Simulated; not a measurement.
Base system: WS₂ (space group P6_3/mmc, No. 194; a = 3.115 Å, c = 11.772 Å; layered, stacked along the Cartesian z axis). Axes: x lies along a and z along c of the hexagonal cell.

Structures relaxed with PBEsol-D3(BJ), no spin-orbit coupling.

Base:

Simulated powder pattern, Mo Kα, λ = 0.71073 Å (kinematic, ideal powder, no thermal factors, no anomalous dispersion; the 8 strongest lines at most, above 2 %, up to 2θ = 40°):

| 2θ (°) | I/Imax (%) | hkl |
|---|---|---|
| 6.92 | 100 | (002) |
| 15.14 | 25 | (100) |
| 15.54 | 44 | (101) |
| 16.66 | 20 | (102) |
| 18.40 | 82 | (103) |
| 23.11 | 37 | (105) |
| 26.38 | 22 | (110) |
| 27.31 | 21 | (112) |

After one change:

Simulated powder pattern, Mo Kα, λ = 0.71073 Å (kinematic, ideal powder, no thermal factors, no anomalous dispersion; the 8 strongest lines at most, above 2 %, up to 2θ = 40°):

```tsv
2θ (°)	I/Imax (%)
7.01	100
15.14	26
15.54	46
16.70	20
18.47	85
23.28	37
26.38	23
27.33	22
```

### Question
Which change produced these results?
(A) uniaxial strain ε_zz = −3.00 %
(B) uniaxial strain ε_zz = −2.40 %
(C) uniaxial strain ε_zz = −0.60 %
(D) uniaxial strain ε_zz = −1.20 %

### Answer
D, uniaxial strain ε_zz = −1.20 %. Its volume per atom is 16.29 Å³ against 16.48 Å³, and its space group is P6_3/mmc (No. 194).

Whether these cells are dynamically stable was not tested.
